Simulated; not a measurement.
A self-consistent single point of a (001) slab of CoO (cut from a parent of space group no. 225; 8 atoms in the cell) with the unnamed code.

Method: PBEsol, PAW files made with PBE (plane waves; the unnamed code).

```
CELL_PARAMETERS angstrom
      2.97134     0.00000     0.00000
     -2.97134     2.97134     0.00000
      0.00000     0.00000    18.16200
ATOMIC_POSITIONS crystal
  Co 0.00000 0.50000 0.44345
  Co 0.00000 0.00000 0.33036
  Co 0.00000 0.50000 0.66964
  Co 0.00000 0.00000 0.55655
  O  0.00000 0.00000 0.44345
  O  0.00000 0.50000 0.33036
  O  0.00000 0.00000 0.66964
  O  0.00000 0.50000 0.55655
```
Moments meant for the start (each program seeds them in its own way; μB, in the order of the atoms Co Co Co Co O O O O): 3.0 3.0 3.0 3.0 0.0 0.0 0.0 0.0.

Reference input (self-consistent single point, DFT, PBE, plane waves, PAW files): kpoints.mp_grid.grid = 7 7 1; hamiltonian.xc = pbe; hamiltonian.pseudopotentials = {kind: paw} (the program's default PAW files); magnetization.spin_polarized = true; scf.occupations.method = gaussian; scf.occupations.width = 0.0073 Ry. This run's input differs from it in these lines:

Unnamed-code input:
```diff
@@ -18,3 +18,3 @@
 hamiltonian:
-  xc: pbe
+  xc: pbesol
   pseudopotentials: { paw: { folder: ./paw }, kind: paw }
```

The program printed (abridged):

```
SCF iter   1: F=—  HF=-22610.036697 eV  |F-HF|=—  |Δ(HF+E_count)|=         —  Δρ=5.68e-2 (↑5.68e-2 ↓4.48e-2)  dr2=1.59e1  dr2_m=5.17e-1  M=12.041 μB ∫|m|=12.062 μB  β_m=0.30  ethr=3.10e-3  ⟨swp⟩=7.5  Hψ=5316  notcnv=0  defer=21
Mixer restart at iter 1: flushing history
all-band conjugate gradients solve this SCF's bands
preconditioner: auto → LDOS
spin=Collinear: LDOS preconditioning applied to the charge; magnetization (m = ρ↑ − ρ↓) channel mixes plain (no charge-response kernel on spin).
   [... lines left out ...]
SCF iter  13: F=—  HF=-22608.287073 eV  |F-HF|=—  |Δ(HF+E_count)|=   1.96e-8  Δρ=8.15e-6 (↑1.68e-6 ↓8.15e-6)  dr2=2.09e-7  dr2_m=2.33e-8  M=11.624 μB ∫|m|=11.685 μB  β_m=0.82  ethr=1.08e-10  ⟨swp⟩=2.2  Hψ=1868  notcnv=0  defer=136
SCF iter  14: F=-22608.287073 eV  HF=-22608.287073 eV  |F-HF|=5.88e-8  |Δ(HF+E_count)|=  7.09e-10  Δρ=4.88e-6 (↑3.78e-7 ↓4.88e-6)  dr2=6.59e-8  dr2_m=8.03e-9  M=11.624 μB ∫|m|=11.685 μB  ethr=1.08e-10  ⟨swp⟩=12.8  Hψ=5952  notcnv=0
SCF 1 converged in 14 iterations: F = -22608.287073 eV  dr2 = 6.59e-8
WARN: an SCF from antiferromagnetic starting moments (-3.00, -3.00, 3.00, 3.00, 0.00, 0.00, 0.00, 0.00 Bohr magnetons, atom by atom) was not made, by what the …
   [... lines left out ...]
Absolute magnetization: 11.6852 μB (∫|ρ↑−ρ↓|, with the PAW one-centre terms)
Free energy (F): -22608.287073 eV
Fermi energy:    4.630405 eV
   [... lines left out ...]
  atom   8  O      0.00000000     0.00000000     0.16667419
--- Stress (GPa, compression-positive) ---
       -5.787470       0.000000       0.000000
        0.000000      -5.787470       0.000000
        0.000000       0.000000       0.791697
  P = ⅓ Tr σ = -3.5944 GPa (-35.944 kbar)
  The stress holds the Pulay correction. Without it, at fixed plane waves, as pw.x and ABINIT print it: P = -3.8663 GPa
```

The run converged in 14 iterations. 

The starting cell was generated: these elements placed on a structure prototype, without a prior relaxation; it need not be a known phase or ordering of this composition. The slab is cut from that crystal, and its faces are unrelaxed. Its lattice was rescaled in the plane by a random factor within 2.5 % of one. The magnetic order is the one reached from the typed start; others were not searched systematically. The program warned that, by what it read of turns of the moments, another magnetic order lies lower.

These are the values that this program gave, and no reference: magnetic slabs can end in a higher state.
